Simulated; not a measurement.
# Pb(S,Se,Te): Pb8S2Se3Te3

A 16-atom cell of Pb(S,Se,Te) started in the rock salt structure, site fractions S 0.250, Se 0.375, Te 0.375, short-range order -0.14 among the nearest mixed sites (0 is random, a negative value favours unlike neighbours), space group C2/m at the end, an ordered arrangement that its symmetry holds.

The mixing enthalpy is taken against the end members in the rock salt type, relaxed in the same cell and mesh.

Calculation: PBE (plane waves to 420 eV, PAW). No spin–orbit coupling; with elements this heavy it can move edges by tenths of an eV. Its k-point mesh 4×4×4, Fermi–Dirac width 0.01 eV.

| Property | Result |
|---|---|
| volume per atom | 31.51 Å³ |
| Pb–Te bonds (within 1.22 times the sum of covalent radii) | 3.181 Å on average, from 3.159 to 3.229 (18) |
| Pb–Se bonds (within 1.22 times the sum of covalent radii) | 3.165 Å on average, from 3.089 to 3.210 (18) |
| mixing enthalpy per site of the mixed sublattice | 89 meV |
| departure of the mean lattice parameter from Vegard's line | +0.3 % |
| PBE gap over the mesh and listed points off it | 0.24 eV |

```xyz
16
Lattice="0.0000 6.3169 6.3169 6.3161 0.0017 6.3152 6.3186 6.3178 -0.0008" Properties=species:S:1:pos:R:3 pbc="T T T"
Pb    -0.0511     0.0000    -0.0700
Pb     3.1593     3.2019    -0.0434
Pb     3.2174    -0.0341     3.1926
Pb     6.3684     3.0897     3.1572
Pb    -0.0511     3.2285     3.1585
Pb     3.1000     6.3524     3.1231
Pb     3.1581     3.1163     6.3591
Pb     6.3684     6.3182     6.3857
Se     3.1587     3.1591     3.1578
Te     6.3180     6.3180     3.1574
Te     6.3167     3.1600     6.3154
S      9.4761     6.3189     6.3150
Se     3.1587     6.3176     6.3163
Te     6.3180     9.4765     6.3159
Se     6.3167     6.3185     9.4739
S      9.4761     9.4773     9.4735
```
